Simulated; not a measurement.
Starting geometry of a relaxation of a model of amorphous Si44O63N22H2 on silicon (001), as a relaxation without the moments of this run left it. It is a model cell: composition and starting density were chosen by hand.

```
H2N22O63Si108
1.0
   10.94000     0.00000     0.00000
    0.00000    10.94000     0.00000
    0.00000     0.00000    26.48044
Si O N H
108 63 22 2
Cartesian
  2.34018   3.38835  26.05397
  3.89385   0.72662   0.62803
  2.17330  10.24448   1.13624
  4.17171   6.94722   0.40556
  7.00021   3.99664   0.31985
  9.43816   0.75939   0.16742
  6.45051   9.33263   0.39884
  0.43183   5.73755  26.47386
  0.06908  10.92723   1.77144
  2.91598   2.58277   1.69996
 10.29396   6.11593   2.00368
  2.85829   8.19445   1.94393
  5.45086  10.67511   2.03635
  8.38669   2.54885   1.54304
  5.53141   5.35985   1.64552
  8.55871   7.86375   2.07599
  1.37309   1.46615   3.09742
  4.14942   4.05002   3.05102
  1.34447   6.87327   3.21785
  4.12922   9.43320   3.47286
  6.97596   1.27684   3.00818
  9.44257   4.15442   3.06076
  6.83974   6.66916   3.20589
  9.80619   9.49484   3.19818
 10.90795   2.86411   4.40111
  2.69401   0.06819   4.52922
  0.10968   8.23599   4.74753
  2.78198   5.41580   4.47957
  5.54028   2.66907   4.38250
  8.37763  10.88445   4.37269
  5.51160   7.98365   4.63003
  8.20922   5.40532   4.68201
  1.38624   4.09662   5.83291
  4.17853   1.33198   5.80605
  1.39872   9.73678   6.04877
  4.08306   6.74899   6.05225
  6.75257   4.00494   5.90211
  9.64841   1.39024   5.75952
  7.04464   9.41197   5.62083
  9.64668   6.82665   6.09987
  0.03837   0.24244   7.38152
  2.72295   2.65773   7.15379
  0.08795   5.34885   7.37830
  2.79517   8.35699   7.34443
  5.59360  10.68902   6.85000
  8.06617   2.47703   7.09510
  5.41298   5.29323   7.40665
  8.28147   8.38386   7.32221
  1.61739   1.43205   8.83009
  3.85438   4.06878   8.61259
  1.54926   7.61965   9.20663
  4.66891   9.23619   8.44538
  6.95073   0.82012   8.35826
  9.52576   3.82321   8.27680
  7.73388   4.87366   9.41016
  9.06574  10.26028   8.46596
 10.72648   2.88954  10.05767
  4.07448   0.26971   9.68746
 10.15130   9.64751  10.45733
  2.26400   5.33975   9.79987
  5.38376   2.91428   9.93290
  9.79681   0.99741  11.15268
  6.62852   7.70083   8.90221
  9.13386   4.90426  11.52199
  6.56873   2.29939  22.90860
  7.86671   1.07406  12.85373
  5.36016   2.91361  13.07454
  0.99777   9.86052  18.91546
  7.06694   1.89729  17.53212
  1.09202   8.40377  16.39926
  0.72030   3.70297  22.38322
  2.17583   4.11786  12.77112
  2.39514   6.92683  14.25669
  2.60736   7.15035  25.05309
  4.32667   3.50659  17.32745
  2.09322   5.82269  22.28777
  2.45601   3.61251  20.78650
  0.82834   1.33161  24.42976
  8.73394   4.49662  22.25336
  9.35795  10.19645  21.53524
  6.79110   5.05575  17.42933
  4.43987   2.32507  21.42127
  4.67859   5.93761  19.32029
 10.04452   1.86407  16.46986
 10.26450   2.97958  13.60692
  6.45051   9.99117  17.06338
  6.03674   7.51829  24.48379
  1.60137   9.61046  13.92211
  1.85639   1.86538  18.19186
  4.74631  10.34585  19.95695
  9.71290   4.97034  18.28557
  2.42759   8.84409  21.27014
  4.81735   5.21022  15.07970
  4.22428   8.30472  18.47060
  5.07421   4.13598  24.49331
  9.68998  10.86452  14.18513
  7.13667   0.69990  20.54776
  4.02592   0.25609  12.93929
  7.48607   6.56529  20.13283
  5.09848   7.51993  16.01318
  6.58433   9.47192  14.01059
  8.77314   9.28623  19.27639
  7.71344   5.80198  24.67406
  2.71137   9.92978  23.46739
  6.70044   8.91869  21.90499
  9.61544   9.81841  16.96062
  8.02659   7.84374  11.82374
  5.66234  10.46263  24.08265
 10.10552   2.91998  15.22467
  1.07209   7.04327  25.68593
  2.09966   1.98472  25.20583
  9.16171   8.98376  11.60746
  3.66867   4.13154  25.31041
  1.85136   0.28778  18.59596
  8.63916   7.55611  19.50736
  1.92299   5.45389  13.70440
  8.20523   9.25923  22.39383
  7.07594   7.82272  10.49336
  6.57529   0.80200  23.55049
  0.37200   2.37902  23.26344
  7.66615   7.44013  24.73452
  7.07908   8.16475  13.12996
  9.25156   4.10605  12.98618
  7.86418   8.56589   0.70075
  6.52711   7.49251  21.11802
  1.83232   4.53056  11.15274
  1.40944  10.88251  23.76106
  0.85103   3.11886  13.11906
  0.12118   5.33083  17.44443
 10.44520   1.11166  25.34248
  2.86596   6.21344  23.71284
  4.08675  10.84421  23.77475
  2.73461   6.90134  10.17290
  8.07957   5.08125  26.08316
  7.90725   3.19506  22.85794
  6.87282   2.25522  13.26219
  1.71746   9.67097  15.58931
  8.85707   5.43476  23.58354
  6.89346   3.48749   9.68584
  5.07657   3.18981  11.50824
  1.65736   8.63235  17.96217
  7.97858   5.31262  21.08080
  5.43405   7.99433  26.07817
  6.98800   1.21710  19.03402
  0.48716   2.10002  17.31580
  6.20125   3.34604  25.45235
  3.34410   2.20427  17.53915
  8.50967   0.82308  21.35533
  1.15051   9.50505  20.49247
 10.37698   8.50670  16.28461
  5.45798   4.34406  13.84879
  4.37041   1.72947  13.58558
  4.09301   0.89046  20.50762
  6.47694   0.66645  16.60217
  8.07164   0.90770  11.22758
  6.19981   2.02847  21.24881
 10.93060  10.01497  13.60322
  3.88587   4.11163  15.88105
  2.54795  10.88099  13.49486
  8.40363   5.08340  17.20481
  1.97337   7.26301  21.51080
  1.77308   2.87854  19.47313
 10.20923   4.10950  21.71482
  8.85686   6.44953  12.05386
  3.99568   4.65715  18.48517
  6.37624  10.27579  25.54363
  8.67085   2.20327  17.31653
  2.74326   8.71452  24.58333
  1.59414   6.99792  15.77603
  5.29935  10.20826  13.29706
  3.90039   0.25998  11.31575
  5.92648   5.73720  24.31568
  5.74611   8.82267  23.37804
  9.64659   1.38571  13.09088
  5.04493   3.10336  23.04373
  0.65778   8.68006  10.28559
 10.29084   9.93744  18.53760
  0.95027   4.30142  25.98993
  3.70256   8.98717  20.09718
  5.54613   1.25942   9.43511
  9.86980   0.23933  15.87939
  8.03056   9.54776  17.61062
  6.16436  10.26633  20.93991
  5.93454   5.94340  16.21911
  6.10914   3.35684  17.40286
  0.93437   5.99166   8.78239
  5.20894   9.77413  18.31338
  6.52262   5.96897   8.64691
  6.40537   5.84702  18.96585
  7.94743  10.60277  13.86470
  4.09399   6.75674  14.77365
  6.05212   8.98674  15.63958
  2.00395   8.17087  13.24419
  0.29565   5.65730  16.54006
  1.07126   8.48382  11.23054
```

Calculation: PBE, scalar-relativistic without spin-orbit coupling (plane waves to 420 eV, PAW). Sampling: the zone centre alone; Fermi-Dirac width 0.01 eV; collinear spin, started from moments on atoms (at the end a net moment of 0.0 μB, with unpaired spins of both signs, a broken-symmetry state; no other order was tried). The cell may change along c alone.

Bonds are counted up to Si-Si 2.60 Å, Si-O 1.98 Å, Si-N 2.12 Å, Si-H 1.70 Å, O-O 1.58 Å, O-N 1.64 Å, O-H 1.16 Å, N-N 1.70 Å, N-H 1.22 Å, H-H 0.90 Å. Two cations that share two anions don't count as bonded, nor two that share one unless they lie closer than Si-Si 2.38 Å.

Question: What does the relaxation do?

Answer: The energy falls by 1 meV/atom in 14 steps, and the largest force component goes from 0.89 to 0.014 eV/Å. The calculation finished and met its thresholds. The volume changes by +0.2 %, to 3174.1 Å³ (the energy change holds a step of up to some meV/atom where a fresh plane-wave basis is taken at the new cell). Stress components of up to 1.5 GPa stay. Mean coordination at one set of cut-offs (Si-Si bonds count too; crystal and film together): Si 3.82 to 3.82, O 2.03 to 2.03, N 2.95 to 2.95, H 1.00 to 1.00.

Question: How do the atoms move (Å, apart from the cell's own change and a common shift)?

Answer: 
```tsv
atom	dx	dy	dz
O116	0.12	-0.02	0.01
Si72	-0.10	0.04	-0.04
Si83	0.06	-0.01	0.10
Si94	0.09	-0.07	0.03
O164	-0.08	0.00	0.04
Si57	0.00	-0.07	-0.05
O165	0.03	-0.01	0.07
O151	-0.07	0.00	-0.01
O158	0.01	0.04	0.05
Si100	0.00	0.02	0.06
O139	-0.01	0.02	0.06
N189	0.06	0.01	0.00
O125	0.05	0.02	0.00
O126	0.02	0.05	-0.01
O115	0.05	0.01	0.01
O122	-0.05	0.03	-0.01
O140	-0.05	0.01	0.01
Si75	0.02	0.03	0.04
N178	-0.01	-0.02	0.05
O152	-0.04	0.03	-0.01
O128	-0.04	0.04	0.00
Si99	0.05	0.01	0.00
Si73	0.04	0.02	0.02
Si107	-0.05	0.01	0.01
O170	0.00	0.04	0.02
N187	0.03	-0.02	0.02
O114	0.02	-0.01	-0.04
Si93	0.01	0.02	0.03
Si60	0.01	0.02	-0.04
N191	0.02	0.02	0.03
Si85	-0.04	-0.01	0.00
O117	0.02	0.03	0.01
O142	0.03	0.01	0.02
Si64	-0.03	0.03	0.01
O133	0.01	0.02	-0.04
Si76	0.02	-0.01	-0.03
O129	0.02	-0.03	0.02
O110	0.01	-0.03	-0.02
O145	0.02	-0.01	-0.03
Si74	0.01	-0.02	-0.03
O131	0.02	-0.01	-0.02
Si105	0.03	0.01	0.00
Si81	0.03	0.02	0.01
N184	0.03	0.01	0.00
Si80	0.02	0.03	0.00
O162	-0.02	-0.03	0.00
Si101	-0.02	0.02	0.02
O112	-0.02	-0.02	-0.01
O160	0.03	-0.01	-0.02
O118	-0.03	-0.01	0.00
O123	-0.03	-0.01	-0.01
Si2	-0.02	-0.01	0.02
Si49	0.00	-0.02	-0.02
O169	-0.01	-0.01	-0.02
O138	0.01	-0.01	0.02
O120	-0.01	-0.03	0.00
Si62	-0.01	-0.02	-0.01
O141	-0.02	-0.02	-0.01
Si71	0.01	-0.02	0.01
O147	0.02	0.02	0.01
H194	0.01	-0.02	0.02
O137	0.00	-0.02	-0.01
N185	0.02	0.02	0.01
N192	0.01	0.02	0.01
Si102	0.02	0.01	0.00
O163	0.01	-0.01	0.02
O130	0.02	0.00	0.02
N179	0.02	-0.01	0.01
O127	0.00	-0.02	0.02
Si68	0.02	-0.01	-0.02
Si77	-0.02	0.00	-0.02
Si51	-0.01	0.01	-0.02
O149	0.02	0.00	-0.01
Si59	-0.02	-0.01	0.00
Si61	-0.01	0.01	0.02
N183	0.01	0.01	0.01
Si98	-0.02	0.01	0.00
N173	0.02	0.00	0.00
O144	0.01	0.01	0.01
Si79	0.01	0.00	0.02
N177	0.01	0.01	-0.01
Si35	-0.01	0.00	-0.02
O154	0.01	0.01	0.02
Si88	-0.01	-0.02	-0.01
Si86	0.01	0.01	0.02
O148	0.01	0.02	0.00
O159	-0.02	-0.01	-0.01
O136	-0.01	0.00	-0.02
Si44	-0.01	0.01	-0.01
O157	-0.01	-0.01	-0.01
Si89	0.01	-0.01	-0.01
Si3	-0.02	-0.01	0.01
Si69	0.01	0.01	0.01
N176	-0.01	-0.01	-0.01
Si4	0.00	0.00	-0.02
N193	0.00	-0.02	-0.01
Si46	-0.02	0.00	-0.01
O146	-0.01	0.00	0.01
H195	-0.01	-0.01	-0.01
Si41	-0.01	-0.01	-0.01
Si37	-0.01	0.00	-0.01
Si90	0.01	-0.01	0.00
Si12	0.00	-0.01	-0.01
Si47	-0.01	0.00	-0.02
Si55	-0.01	0.00	-0.02
Si11	-0.01	0.00	-0.01
N180	-0.01	0.01	0.01
Si8	-0.01	-0.01	-0.01
Si97	0.01	0.01	0.01
Si70	-0.01	-0.01	0.00
Si20	-0.01	-0.01	-0.01
N182	0.01	0.00	0.01
Si92	0.01	0.00	-0.01
Si26	-0.01	0.00	-0.01
O168	0.01	-0.01	-0.01
Si54	-0.01	-0.01	-0.01
Si50	0.00	-0.01	-0.01
O134	-0.01	0.00	0.01
O167	0.01	0.00	0.00
N188	-0.01	0.00	-0.01
Si53	-0.01	0.01	0.00
Si42	-0.01	0.00	-0.01
Si52	-0.01	0.00	-0.01
Si82	0.00	0.00	-0.01
Si104	0.00	-0.01	-0.01
Si36	-0.01	0.00	-0.01
Si7	-0.01	0.00	-0.01
O171	-0.01	0.01	0.00
O166	-0.01	0.01	0.00
Si19	-0.01	0.00	-0.01
Si87	0.01	0.00	-0.01
Si9	-0.01	0.00	0.01
Si43	-0.01	0.00	-0.01
Si25	-0.01	0.00	-0.01
Si78	0.01	-0.01	0.00
Si34	-0.01	0.00	-0.01
N186	0.00	0.00	-0.01
O155	-0.01	-0.01	0.00
Si33	-0.01	0.00	-0.01
Si29	-0.01	0.00	-0.01
Si28	-0.01	0.00	-0.01
Si27	-0.01	-0.01	-0.01
Si63	-0.01	0.00	-0.01
Si22	-0.01	0.00	-0.01
Si39	-0.01	0.00	0.00
Si38	-0.01	0.00	0.00
O156	0.00	0.01	0.00
O132	0.00	-0.01	0.01
Si24	-0.01	0.00	0.00
O153	0.01	0.00	0.00
Si32	-0.01	0.00	-0.01
Si40	-0.01	0.00	0.00
Si108	0.01	0.00	-0.01
O109	-0.01	0.00	-0.01
O135	0.00	0.00	0.01
Si13	0.00	-0.01	0.00
O121	0.01	0.00	0.01
Si45	-0.01	0.01	0.00
Si103	0.00	0.00	0.01
Si66	-0.01	-0.01	0.00
O111	0.01	0.00	-0.01
N174	0.00	0.00	-0.01
Si56	-0.01	0.00	0.00
Si5	-0.01	0.00	0.00
Si30	-0.01	0.00	0.00
Si17	-0.01	0.00	0.00
O150	-0.01	0.00	-0.01
Si48	-0.01	0.00	0.00
O113	-0.01	0.01	0.00
Si16	-0.01	0.00	-0.01
Si23	-0.01	0.00	0.00
Si31	-0.01	0.00	0.00
Si18	-0.01	0.00	0.00
Si65	0.00	0.01	0.00
Si84	0.01	0.00	0.00
N181	0.00	0.00	-0.01
Si91	0.00	-0.01	0.00
Si58	0.00	0.00	0.01
Si21	-0.01	0.00	0.00
O119	0.00	0.01	0.00
Si15	-0.01	0.00	0.00
N172	0.00	0.00	0.01
Si14	-0.01	0.00	0.00
Si10	-0.01	0.00	0.00
Si96	0.00	-0.01	0.00
Si106	0.01	0.00	0.00
O124	0.00	0.01	0.00
N175	0.00	0.00	0.00
Si1	0.00	0.00	0.00
O143	0.00	0.00	-0.01
Si95	0.00	0.00	0.00
N190	0.00	0.00	0.00
Si67	0.00	0.00	0.00
O161	0.00	0.00	0.00
Si6	0.00	0.00	0.00
```
